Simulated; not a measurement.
## Pt: energy against strain

Pt (fcc, Fm-3m, 15.311 Å³/atom and stress up to 0.01 GPa in the relaxed cell, cube axes along x, y and z) under a strain ε along a cube axis (axis z), the other axes held. r2SCAN in a plane-wave DFT program (PAW, default set), 500 eV, 29×29×29 Γ-centred mesh, Fermi-Dirac smearing 0.10 eV.

Here s stands for strain and y for E less E0.

```
strain (%)  E less E0 (meV/atom)
----------  --------------------
-3.00                          ?
-1.50                       3.15
-1.00                       1.27
-0.50                       0.23
0.00                        0.00
0.50                        0.56
1.00                        1.89
1.50                        3.96
```

Taking a parabola for y over the 7 complete rows: Least squares gives y = 0.000 + 0.2857·s + 1.5800·s². Residuals (row less fit): 0.024, -0.024, -0.022, 0.000, 0.022, 0.024, -0.024; standard error 0.029 (degrees of freedom: 4). Twice the quadratic coefficient over the volume, 2 × 1.5800 meV × 10⁴ × 0.1602 / 15.311 Å³, is the elastic constant C11 = about 330 GPa.

Task: Estimate the missing y (s = -3.00); what did the run itself give?

Result: y = 0.000 + 0.2857 × (-3.0) + 1.5800 × (-3.0)² = 13.363 meV/atom. The calculation gives 14.07 meV/atom, 0.707 meV/atom above the prediction (5.0 % of the range of y in the table). The row lies outside the fitted rows, so this is an extrapolation. From the scatter of the fitted rows alone, a prediction at this place has a standard error of 0.109 meV/atom, so the miss is 6.5 times that.

A polynomial of degree 3 through the 12 other runs of the series gives 14.06 there, so most of the miss is curvature that the fit leaves out. In a metal these values are sensitive to mesh and smearing; energies are taken to zero smearing, stresses follow the free energy. The runs aren't spin-polarised. Spin-orbit coupling is left out, which can shift these values for the heavy elements here. Rows are the converged runs of the series near zero and its far end; series whose fitted rows scatter by over a few per cent of the range, as at a crossing or softening among them, aren't shown in this form, nor equations of state whose B0' disagrees with the runs' pressures. Most that stay on the fit to the last digits aren't either.
